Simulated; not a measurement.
Cells marked so need not be the phases stable at ambient conditions, and some may be hypothetical.

No gap correction and no spin-orbit coupling; mid-gap values are interpolated between computed energies.

A. MgAl₂O₄ (Fd-3m, spinel, 14 atoms a cell, 9.4 Å³ an atom), along the normal of (001)
B. GeTe (R3m, a hypothetical structure much less dense than the ambient R3m phase, 2 atoms a cell, 33.1 Å³ an atom), along the normal of (110)
C. Li₂Te (Fm-3m, anti-fluorite, not sure to be the ambient phase, 3 atoms a cell, 23.0 Å³ an atom), along the normal of (111)

Q: Order them by mid-gap decay constant of the slowest evanescent state (highest first) at the level r2SCAN run with an electronic-structure code.

A: A (0.41 1/Å), C (0.22 1/Å), B (0.09 1/Å)
